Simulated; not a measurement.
Start of a relaxation of Zn(O,S) alloy cell Zn8O5S3 (wurtzite start), prepared with a machine-learned potential:

```
CELL_PARAMETERS angstrom
      6.99500     0.00000     0.00000
      0.00000     6.06770    -0.00235
      0.00000    -0.00221     5.66042
ATOMIC_POSITIONS crystal
  Zn 0.99364 0.36791 0.02793
  Zn 0.50636 0.36791 0.02793
  Zn 0.25000 0.80152 0.96147
  Zn 0.75000 0.79973 0.01858
  Zn 0.25000 0.20901 0.46289
  Zn 0.75000 0.15490 0.45462
  Zn 0.52888 0.65044 0.51963
  Zn 0.97112 0.65044 0.51963
  O  0.98744 0.34399 0.37990
  O  0.51256 0.34399 0.37990
  S  0.25000 0.82529 0.37982
  O  0.75000 0.82296 0.37683
  S  0.25000 0.17706 0.87498
  S  0.75000 0.15476 0.87144
  O  0.50930 0.66505 0.87623
  O  0.99070 0.66505 0.87623
```

Method: PBE (plane waves to 420 eV, PAW). Scalar-relativistic, without spin–orbit coupling. Its k-point mesh 3×4×4, Fermi–Dirac width 0.01 eV.

Held fixed: nothing of the cell; free forces relaxed under 0.03 eV/Å.

### Question
What does it relax into, and how much energy is released?

### Answer
The energy falls by 0.033 eV, and the end has space group Pm, which the start had and the run cannot lower.

```
CELL_PARAMETERS angstrom
      7.00098     0.00000     0.00000
      0.00000     6.00975    -0.00934
      0.00000    -0.00870     5.66350
ATOMIC_POSITIONS crystal
  Zn 0.99549 0.36556 0.02586
  Zn 0.50451 0.36556 0.02586
  Zn 0.25000 0.80297 0.96147
  Zn 0.75000 0.80371 0.02169
  Zn 0.25000 0.20932 0.46101
  Zn 0.75000 0.15378 0.45884
  Zn 0.52583 0.65145 0.52226
  Zn 0.97417 0.65145 0.52226
  O  0.98826 0.34164 0.37692
  O  0.51174 0.34164 0.37692
  S  0.25000 0.82280 0.37554
  O  0.75000 0.81843 0.37972
  S  0.25000 0.18025 0.86966
  S  0.75000 0.15959 0.87246
  O  0.50920 0.66593 0.87877
  O  0.99080 0.66593 0.87877
```
